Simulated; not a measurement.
A set of related cells and their work function (top / bottom face where they differ).

Cell A: a slab of Ru (hcp, P6₃/mmc) cut along (0001), 6 atoms, hexagonal cell of 2.72 Å (6.4 Å²), symmetry P-3m1, 10.6 Å thick under 16 Å of vacuum, in-plane vectors held at the crystal's; planes from bottom to top: Ru × 6; all atoms within 0.5 Å of the crystal's sites, so no reconstruction; spin state with PBE: run without spin, k-point mesh 19×19×1.
```yaml
crystal:
  lattice:
    - [2.72194, 0.00000, 0.00000]
    - [1.36097, 2.35727, 0.00000]
    - [0.00000, 0.00000, 26.73480]
  atoms:
    - { symbol: Ru, position: [0.66667, 0.66667, 0.37906] }
    - { symbol: Ru, position: [0.33333, 0.33333, 0.30204] }
    - { symbol: Ru, position: [0.66667, 0.66667, 0.54054] }
    - { symbol: Ru, position: [0.33333, 0.33333, 0.45946] }
    - { symbol: Ru, position: [0.66667, 0.66667, 0.69796] }
    - { symbol: Ru, position: [0.33333, 0.33333, 0.62094] }
```

Cell B: a slab of Ru (hcp, P6₃/mmc) cut along (0001), 25 atoms, hexagonal cell of 5.44 Å (25.7 Å²), symmetry P3m1, 11.8 Å thick under 16 Å of vacuum, in-plane vectors held at the crystal's; planes from bottom to top: Ru4 × 6 | O; added, foreign or displaced atoms, above the top plane: O bound to 3 Ru at 2.02 Å, in the fcc hollow (a metastable site: O on Ru(0001) prefers the hcp hollow); spin state with PBE: run without spin, k-point mesh 10×10×1.
```xyz
25
Lattice="5.4439 0.0000 0.0000 2.7219 4.7145 0.0000 0.0000 0.0000 28.0788" Properties=species:S:1:pos:R:3 pbc="T T T"
Ru     2.7219     1.5715    10.1423
Ru     1.3620     0.7863     8.0756
Ru     2.7219     1.5715    14.4681
Ru     1.3595     0.7849    12.2914
Ru     2.7219     1.5715    18.6678
Ru     1.3588     0.7845    16.6042
Ru     4.0834     3.9285    10.1363
Ru     2.7219     3.1418     8.0756
Ru     4.0799     3.9305    14.4443
Ru     2.7219     3.1447    12.2914
Ru     4.1859     3.8693    18.7331
Ru     2.7219     3.1455    16.6042
Ru     5.4439     1.5721    10.1363
Ru     4.0819     0.7863     8.0756
Ru     5.4439     1.5680    14.4443
Ru     4.0844     0.7849    12.2914
Ru     5.4439     1.6905    18.7331
Ru     4.0850     0.7845    16.6042
Ru     6.8043     3.9285    10.1363
Ru     5.4439     3.1430     8.0763
Ru     6.8079     3.9305    14.4443
Ru     5.4439     3.1430    12.2834
Ru     6.7018     3.8693    18.7331
Ru     5.4439     3.1430    16.5731
O      0.0000     0.0000    19.8308
```

Computed with an electronic-structure code (plane waves, PAW), the program's default PAW set, cutoff 420 eV, 500 eV for r2SCAN. The structures are at rest with PBE, within the held lattices; other levels are single points on them. Neutral cells; Fermi-Dirac smearing of at most 0.10 eV in the solids, energies taken to zero width. The lattices are those relaxed with PBE, so at other levels the solids can be strained, which adds to the spread. Larger cells are relaxed from a start prepared with the learned potential CHGNet till forces fall under 0.03 eV/Å, which some starts already meet. Cells are local rest points, mostly with their start's symmetry. The d electrons get no Hubbard U. Values are for these cell sizes. Spin-orbit coupling is left out. A dispersion term ran beside these levels; it doesn't touch the electrons. Vacuum level less Fermi level; the slabs are metallic.

Give the work function (top / bottom face where they differ) (eV) at the level r2SCAN, cell by cell.


| system | r2SCAN |
|---|---|
| A | 5.00 |
| B | 5.26 / 4.99 |

With r2SCAN the top face's value of B exceeds that of A by 0.26 eV.

And at the other levels?


```tsv
cell	PBE
A	4.99
B	5.21 / 4.99
```

With PBE the top face's value of B exceeds that of A by 0.22 eV.

The program is a first-principles code.
